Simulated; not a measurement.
Starting structure for Co on the (0001) surface of wurtzite GaN (2x2 with 3 H on 4 top atoms; a constructed slab, bottom: 3 H on 4 bottom sites), one in a cell of 36 Å², started at the site 'hollow H'.

Host crystal: wurtzite GaN, with a band gap (PBE, scalar-relativistic without spin-orbit coupling).

```yaml
crystal:
  lattice:
    - [6.43695, 0.00000, 0.00000]
    - [-3.21848, 5.57456, 0.00000]
    - [0.00000, 0.00000, 33.00000]
  atoms:
    - { symbol: N, position: [0.33363, 0.16637, 0.32521] }
    - { symbol: N, position: [0.83273, 0.16637, 0.32520] }
    - { symbol: N, position: [0.33363, 0.66727, 0.32520] }
    - { symbol: N, position: [0.83333, 0.66667, 0.32295] }
    - { symbol: Ga, position: [0.16665, 0.33335, 0.34415] }
    - { symbol: Ga, position: [0.67412, 0.34820, 0.34302] }
    - { symbol: Ga, position: [0.15180, 0.82588, 0.34302] }
    - { symbol: Ga, position: [0.67409, 0.82591, 0.34303] }
    - { symbol: N, position: [0.16667, 0.33333, 0.40304] }
    - { symbol: N, position: [0.66667, 0.33333, 0.40304] }
    - { symbol: N, position: [0.16667, 0.83333, 0.40304] }
    - { symbol: N, position: [0.66667, 0.83333, 0.40304] }
    - { symbol: Ga, position: [0.33333, 0.16667, 0.42262] }
    - { symbol: Ga, position: [0.83333, 0.16667, 0.42262] }
    - { symbol: Ga, position: [0.33333, 0.66667, 0.42262] }
    - { symbol: Ga, position: [0.83333, 0.66667, 0.42262] }
    - { symbol: N, position: [0.33312, 0.16688, 0.48213] }
    - { symbol: N, position: [0.83356, 0.16649, 0.48230] }
    - { symbol: N, position: [0.33351, 0.66644, 0.48230] }
    - { symbol: N, position: [0.83313, 0.66687, 0.48236] }
    - { symbol: Ga, position: [0.16689, 0.33311, 0.50215] }
    - { symbol: Ga, position: [0.66624, 0.33318, 0.50199] }
    - { symbol: Ga, position: [0.16682, 0.83376, 0.50199] }
    - { symbol: Ga, position: [0.66670, 0.83330, 0.50237] }
    - { symbol: N, position: [0.16712, 0.33288, 0.56158] }
    - { symbol: N, position: [0.66570, 0.33280, 0.56148] }
    - { symbol: N, position: [0.16720, 0.83430, 0.56148] }
    - { symbol: N, position: [0.66662, 0.83338, 0.56251] }
    - { symbol: Ga, position: [0.33338, 0.16662, 0.58276] }
    - { symbol: Ga, position: [0.83586, 0.17189, 0.58136] }
    - { symbol: Ga, position: [0.32811, 0.66414, 0.58136] }
    - { symbol: Ga, position: [0.83596, 0.66404, 0.58131] }
    - { symbol: N, position: [0.33336, 0.16664, 0.64136] }
    - { symbol: N, position: [0.83547, 0.17096, 0.64146] }
    - { symbol: N, position: [0.32904, 0.66453, 0.64146] }
    - { symbol: N, position: [0.83552, 0.66448, 0.64142] }
    - { symbol: Ga, position: [0.16912, 0.33088, 0.66457] }
    - { symbol: Ga, position: [0.66182, 0.33092, 0.66457] }
    - { symbol: Ga, position: [0.16908, 0.83818, 0.66457] }
    - { symbol: Ga, position: [0.66670, 0.83330, 0.64964] }
    - { symbol: H, position: [0.33203, 0.16797, 0.29412] }
    - { symbol: H, position: [0.83594, 0.16797, 0.29411] }
    - { symbol: H, position: [0.33203, 0.66406, 0.29411] }
    - { symbol: H, position: [0.16612, 0.33388, 0.71184] }
    - { symbol: H, position: [0.66790, 0.33411, 0.71184] }
    - { symbol: H, position: [0.16589, 0.83210, 0.71184] }
    - { symbol: Co, position: [0.41701, 0.83400, 0.73548] }
```

Level of theory: PBE (plane waves to 420 eV, PAW).

Model: 47-atom slab, 13.8 Å thick at the start with caps and adatoms under the adsorbate (thin: gaps and levels are the slab's own), 4x4x1 mesh, Fermi-Dirac 0.01 eV, dipole correction, 23 atoms held, the rest relaxed; no symmetry held; spin-polarised, no spin-orbit, no U, no dispersion correction. Held atoms (counted from 1): 1, 2, 3, 4, 5, 6, 7, 8, 9, 10, 11, 12, 13, 14, 15, 16, 17, 18, 19, 20, 41, 42, 43.

Problem. Which atoms move most when this structure relaxes, how far, and what energy is gained?

Solution. the energy falls by 1.71 eV. The run ends with a moment of 3.0 μB a cell. At the end it is bonded to 3 Ga + 2 H. In PBE it is, or lies within 0.03 eV of, the lowest of the starts that converged. Moves over a fifth of the largest (Å, atoms counted from 1):

```csv
atom,Δx,Δy,Δz
Co47,0.09,-0.88,-0.77
Ga40,0.02,0.01,0.45
H46,0.19,-0.13,-0.01
```

Path of the relaxation:

| step | E − E_final (eV) |
|---|---|
| 1 | 1.713 |
| 3 | 0.844 |
| 4 | 0.657 |
| 6 | 0.379 |
| 8 | 0.080 |
| 10 | 0.004 |
| 11 | 0.001 |
| 13 | 0.000 |
